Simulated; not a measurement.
DFT, PBE, plane waves, the program's default PAW files: diamond-structure Si with 1 P on Si sites, atoms displaced (Si63P), unrelaxed at the host's lattice constant, 64 atoms. Basis and mesh were picked for this test and aren't claimed converged.

```
Item                                                       Result
-----------------------------  ----------------------------------
cell                           10.86, 10.86, 10.86 Å; 90, 90, 90°
distance to the nearest atom                       2.25 to 2.37 Å
task                                                 single point
k mesh                                                      2×2×2
hamiltonian.xc                                                pbe
kind of files                                                 paw
scf.occupations.method                                   gaussian
scf.occupations.width                                     0.05 eV
scf.mixing.algorithm                                      broyden
scf.mixing.beta                                               0.1
output.forces                                                true
memory maximum (--max-ram)                                 200GiB
accuracy                                         medium (default)
basis.precision                                    auto (default)
basis.xc_grid                                         2 (default)
scf.eigensolver.kind                               auto (default)
scf.mixing.preconditioner                          auto (default)
scf.convergence.dr2_threshold                     1e-06 (default)
scf.lower_state_search                            light (default)
k-points after symmetry                                         8
bands at the start                                            193
electrons                                                     257
plane waves at Γ                                            25173
cutoff (eV)                                                   420
FFT grid                                                 75×75×75
symmetry operations                                             1
```

Hardware: Arm Neoverse V2, 96 cores on 1 socket, no SMT, 1 L3 cache group; 94 cores' worth of CPU time may be used.

Run on 32 threads, it takes 6.0 s from launch to exit:

```bash
OMP_NUM_THREADS=32 DFT_TIMINGS=1 dft run --backend cpu --threads 32 --max-ram 200GiB --events-out run.ndjson --runs-dir run.runs --progress --plain run.yaml
```

From its output:

```
precision: basis.precision auto
Crystal: 64 atoms, lattice volume = 1281.532 Å³
Basis set: ecut = 420 eV, 25173 PW (Γ), exchange–correlation on 150×150×150 points (8 copies of the dense FFT grid, shifted against one another)
Bands: 193, of which v1, the nominal top of the filled ones, is band 129 counted from 1 (128 counted from 0)
Symmetry: 1 space group operations
k-points: 8
Initial density: superposition of atomic densities (neutral atoms: chi_scale 0, normalization atom), corrected by the library's trained network
Initial wavefunctions: pseudopotential atomic-orbital guess
Eigensolver: davidson (7 slots)
Real-arithmetic eigensolve: used at every k-point from the start
Memory: 11.50 GiB modelled of 181.82 GiB budget (scf loop, 6 %)
Memory: 2.58 GiB modelled of 181.82 GiB budget (cold-start seed, 1 %)
Memory: 6.37 GiB modelled of 181.82 GiB budget (energy derivatives, 4 %)
all-band conjugate gradients solve this SCF's bands
preconditioner: auto → Kerker
...
── phase timings ───────────────────────
phase                  total
diag                  4.609s
forces                0.359s
density               0.336s
complement_search     0.224s
potential             0.150s
mixing                0.017s
xc_out                0.009s
paw_out               0.002s
energy_assemble       0.002s
fermi                 0.002s
energy                0.002s
hubbard               0.000s
work_function         0.000s
efg                   0.000s
charged_cell          0.000s
Σ                     5.711s
```

Each time is the median wall time of two to five repeats, run one at a time on the otherwise empty machine; start-up is included. Unless noted, each process is bound to its own block of adjacent cores. Build: release build for Arm (Neoverse V2), one process with threads. Other compilers and libraries give other times. Scratch files lie in a memory file system.

Question: Read the timing block: which change would cut the largest part, on the same cores and with the result kept within 1.0 meV/atom in energy, 10 meV/Å in forces (largest component)?

Answer: The largest part is band solves (diag), 77 % of the time from launch to exit. The iterations made 28370 applications of H to a band, on 8 k-points in 7 slots. One change that relieves it (others may too): going from scf.mixing.algorithm = broyden, scf.mixing.beta = 0.1, scf.mixing.preconditioner = auto (default) to scf.mixing.algorithm = auto (default), scf.mixing.beta = not set, scf.mixing.preconditioner = local_kerker, one of the fastest of the measured ones that keep the result: 6.0 s to 4.6 s (1.3× as fast). The largest move is in band solves (diag): 4.6 s to 3.4 s. The band solves carry the change: the iterations make 28370 against 21492 applications of H to a band, at 0.16 against 0.16 ms of diag time each. What the program resolved moves too: family of the mixer from Broyden to MSR1, family of the preconditioner from Kerker to local-Kerker. SCF iterations go from 10 to 6; applications of H to a band go from 28760 to 21882. These two results differ by: energy under 0.001 meV/atom, forces (largest component) 0.057 meV/Å. Others tried: scf.mixing.preconditioner = kerker_dos, scf.mixing.algorithm = auto (default), scf.mixing.beta = not set (4.7 s); scf.mixing.preconditioner = auto (default), scf.mixing.algorithm = broyden, scf.mixing.beta = 0.7 (4.7 s); scf.mixing.preconditioner = kerker, scf.mixing.algorithm = broyden, scf.mixing.beta = not set, scf.mixing.q_tf = 1.5 1/Å (4.7 s); scf.mixing.preconditioner = auto (default), scf.mixing.algorithm = broyden, scf.mixing.beta = 1 (4.7 s); scf.mixing.preconditioner = auto (default), scf.mixing.algorithm = anderson, scf.mixing.beta = not set, scf.mixing.ndim = 4 (4.8 s); scf.mixing.preconditioner = auto (default), scf.mixing.algorithm = anderson, scf.mixing.beta = not set (4.8 s); scf.mixing.preconditioner = kerker, scf.mixing.algorithm = auto (default), scf.mixing.beta = not set (4.9 s); scf.mixing.preconditioner = auto (default), scf.mixing.algorithm = auto (default), scf.mixing.beta = not set (4.9 s); scf.mixing.preconditioner = auto (default), scf.mixing.algorithm = anderson, scf.mixing.beta = not set, scf.mixing.ndim = 16 (4.9 s); scf.mixing.preconditioner = auto (default), scf.mixing.algorithm = broyden, scf.mixing.beta = not set (4.9 s); scf.mixing.preconditioner = auto (default), scf.mixing.algorithm = msr1, scf.mixing.beta = not set (4.9 s); scf.mixing.preconditioner = kerker, scf.mixing.algorithm = broyden, scf.mixing.beta = not set (4.9 s); scf.mixing.preconditioner = auto (default), scf.mixing.algorithm = auto (default), scf.mixing.beta = not set, scf.mixing.ndim = 16 (4.9 s); scf.mixing.preconditioner = kerker, scf.mixing.algorithm = broyden, scf.mixing.beta = not set, scf.mixing.q_tf = 0.5 1/Å (4.9 s); scf.mixing.preconditioner = auto (default), scf.mixing.algorithm = auto (default), scf.mixing.beta = not set, scf.mixing.ndim = 4 (4.9 s); scf.mixing.preconditioner = ldos, scf.mixing.algorithm = auto (default), scf.mixing.beta = not set (5.0 s); scf.mixing.preconditioner = resta, scf.mixing.algorithm = auto (default), scf.mixing.beta = not set (5.5 s); scf.mixing.preconditioner = none, scf.mixing.algorithm = auto (default), scf.mixing.beta = not set (5.5 s); scf.mixing.preconditioner = auto (default), scf.mixing.algorithm = broyden, scf.mixing.beta = 0.3 (5.6 s); scf.mixing.preconditioner = none, scf.mixing.algorithm = broyden, scf.mixing.beta = not set (5.8 s); scf.mixing.preconditioner = auto (default), scf.mixing.algorithm = anderson, scf.mixing.beta = not set, scf.mixing.ndim = 1 (7.0 s).

Keys are those of the program.
